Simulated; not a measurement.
Abridged output:

```
Relaxation: its limit of steps is 60 (relax.max_steps)
Pseudopotential: Al, paw, valence charge 3
Pseudopotential: Cr, paw, valence charge 14
Pseudopotential: C, paw, valence charge 4
Crystal: 8 atoms, lattice volume = 86.269 Å³
Basis set: ecut = 420 eV, 1699 PW (Γ), exchange–correlation on 40×40×180 points (8 copies of the dense FFT grid, shifted against one another)
Bands: 43, of which v1, the nominal top of the filled ones, is band 35 counted from 1 (34 counted from 0)
Symmetry: 24 space group operations
k-points: 120 of 1444
Functional: x = pbesol(κ = 0.804, μ = 0.12345679012345678), c = pbesol(β = 0.046)
SCF iter   1: F=—  HF=-14941.134238 eV  |F-HF|=—  |Δ(HF+E_count)|=         —  Δρ=1.38e-2  dr2=1.22e-1  ethr=1.77e-3  ⟨swp⟩=6.3  Hψ=19348  notcnv=0
SCF iter   2: F=—  HF=-14941.110874 eV  |F-HF|=—  |Δ(HF+E_count)|=   2.34e-2  Δρ=5.00e-3  dr2=1.27e-2  ethr=1.74e-4  ⟨swp⟩=2.0  Hψ=8009  notcnv=0  defer=1
SCF 1 converged in 8 iterations: F = -14941.107778 eV  dr2 = 4.43e-9
relax step   1: F+E_penalty+E_count = -14941.10777830 eV  Δ(F+E_penalty+E_count) = +0.000e0 eV  max|allowed force component| = 6.670e-7 eV/Å  Δτ_max = 0.0000 Å  P = +0.002 GPa  Ω = 86.269 Å³  (8 SCF iters, dr2 threshold 1.00e-7 eV, accepted)
[... steps on the carried basis left out ...]
relax step   4: F+E_penalty+E_count = -14941.10766349 eV  Δ(F+E_penalty+E_count) = +1.652e-4 eV  max|allowed force component| = 1.061e-3 eV/Å  Δτ_max = 0.0000 Å  P = +0.293 GPa  Ω = 86.144 Å³  stress off target by 1.07e-2 GPa  SCF on the basis re-selected at this cell (its energy is not comparable with the rows above)  (9 SCF iters)
SCF converged after 9 iterations
Free energy (F): -14941.107663 eV
Internal energy: -14941.058277 eV  (E = F + TS)
E sigma→0 (E₀):  -14941.082970 eV
Entropy (-TS):   -0.049386 eV (-6.173 meV/atom)
Fermi energy:    15.226121 eV
--- Forces (eV/Å), atoms counted from 1 ---
  atom   1  Al     0.00000000    -0.00000000    -0.00000000
[...]
  atom   3  Cr     0.00000000    -0.00000000    -0.00106056
  atom   4  Cr    -0.00000000     0.00000000    -0.00106056
  atom   5  Cr    -0.00000000     0.00000000     0.00106056
  atom   6  Cr     0.00000000    -0.00000000     0.00106056
  atom   7  C      0.00000000     0.00000000     0.00000000
  atom   8  C      0.00000000     0.00000000    -0.00000000
--- Stress (GPa, compression-positive) ---
        0.294537       0.000000       0.000000
       -0.000000       0.294537      -0.000000
        0.000000      -0.000000       0.289309
  P = ⅓ Tr σ = 0.2928 GPa (2.928 kbar)
--- Relaxed structure (3 steps of the walk, 3 accepted, 1 SCFs on fresh bases) ---
  cell:  # Å, volume = 86.1441 Å³
    - [2.8104340976997477, 2.8853004118984766e-11, 5.06416667948118e-31]
    - [-1.4052170488748614, 2.433907324255552, 4.2687975756413757e-20]
    - [1.6474712166972092e-33, 2.208637229024344e-19, 12.593550280527536]
  atoms:
    - { symbol: Al, position: [0.3333333333333333, 0.6666666666666666, 0.7500000000000001] }
    - { symbol: Al, position: [0.6666666666666667, 0.33333333333333337, 0.25] }
    - { symbol: Cr, position: [0.3333333333333333, 0.6666666666666666, 0.08442571034827871] }
    - { symbol: Cr, position: [0.6666666666666667, 0.33333333333333337, 0.5844257103482788] }
    - { symbol: Cr, position: [0.6666666666666667, 0.33333333333333337, 0.9155742896517215] }
    - { symbol: Cr, position: [0.3333333333333333, 0.6666666666666666, 0.4155742896517213] }
    - { symbol: C, position: [-4.689518843602471e-35, 4.2839663702057427e-35, 4.302679378241661e-21] }
    - { symbol: C, position: [-6.319457630020618e-35, 4.2129717533470784e-35, 0.5] }
```

Question: What was computed, and what are the main results?

Answer: AlCr2C, 8 atoms in the cell, with the program, PBEsol, PAW, cutoff 420 eV, without spin-orbit coupling, from a series relaxed to a target (pressure 0.3 GPa). The last SCF converged to F = -14941.107663 eV, or -1867.6385 eV per atom, at a pressure of 0.29 GPa. The total energy compares only with runs of the same code, potentials and settings.

Load acts through the strain it causes; cell and atoms are relaxed under it. Whether these cells are dynamically stable was not tested. All final runs are without spin polarisation. The cell was made from AlCr₂C (space group P6_3/mmc, No. 194; non-magnetic) by this change: pressure 0.3 GPa.

Keys are those of the program.
